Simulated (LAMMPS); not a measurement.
Symmetric tilt boundaries about [1-10] in Ni (fcc) at 0 K, each the lowest of many starting structures.

Method: classical force field (static), pair style eam, the elements' _smf7.eam files (smf7) (LAMMPS).

```json
[
 {"rotation (°)": "16.1", "energy": "0.889 J/m²", "Σ": "51", "excess volume": "0.14 Å", "plane": "(1 1 10)"},
 {"rotation (°)": "20.1", "energy": "0.975 J/m²", "Σ": "33", "excess volume": "0.20 Å", "plane": "(118)"},
 {"rotation (°)": "26.5", "energy": "1.10 J/m²", "Σ": "19", "excess volume": "0.22 Å", "plane": "(116)"},
 {"rotation (°)": "31.6", "energy": "1.08 J/m²", "Σ": "27", "excess volume": "0.26 Å", "plane": "(115)"},
 {"rotation (°)": "33.7", "energy": "1.09 J/m²", "Σ": "107", "excess volume": "0.24 Å", "plane": "(3 3 14)"},
 {"rotation (°)": "38.9", "energy": "0.959 J/m²", "Σ": "9", "excess volume": "0.14 Å", "plane": "(114)"},
 {"rotation (°)": "50.5", "energy": "0.485 J/m²", "Σ": "11", "excess volume": "0.17 Å", "plane": "(113)"},
 {"rotation (°)": "61", "energy": "0.840 J/m²", "Σ": "97", "excess volume": "0.05 Å", "plane": "(5 5 12)"},
 {"rotation (°)": "70.5", "energy": "0.912 J/m²", "Σ": "3", "excess volume": "0.03 Å", "plane": "(112)"},
 {"rotation (°)": "80.6", "energy": "0.966 J/m²", "Σ": "43", "excess volume": "0.08 Å", "plane": "(335)"},
 {"rotation (°)": "86.6", "energy": "0.957 J/m²", "Σ": "17", "excess volume": "0.02 Å", "plane": "(223)"},
 {"rotation (°)": "109", "energy": "0.015 J/m²", "Σ": "3", "excess volume": "-0.01 Å", "plane": "(111)"},
 {"rotation (°)": "121", "energy": "0.780 J/m²", "Σ": "33", "excess volume": "0.26 Å", "plane": "(554)"},
 {"rotation (°)": "124", "energy": "0.919 J/m²", "Σ": "41", "excess volume": "0.25 Å", "plane": "(443)"},
 {"rotation (°)": "130", "energy": "1.10 J/m²", "Σ": "11", "excess volume": "0.26 Å", "plane": "(332)"},
 {"rotation (°)": "136", "energy": "1.28 J/m²", "Σ": "57", "excess volume": "0.30 Å", "plane": "(774)"},
 {"rotation (°)": "141", "energy": "1.30 J/m²", "Σ": "9", "excess volume": "0.23 Å", "plane": "(221)"},
 {"rotation (°)": "148", "energy": "1.32 J/m²", "Σ": "27", "excess volume": "0.23 Å", "plane": "(552)"},
 {"rotation (°)": "153", "energy": "1.27 J/m²", "Σ": "19", "excess volume": "0.25 Å", "plane": "(331)"}
]
```

Caution (rows 16.1; 20.1): the lowest energy was reached by under three starts, so a lower structure may have been missed.
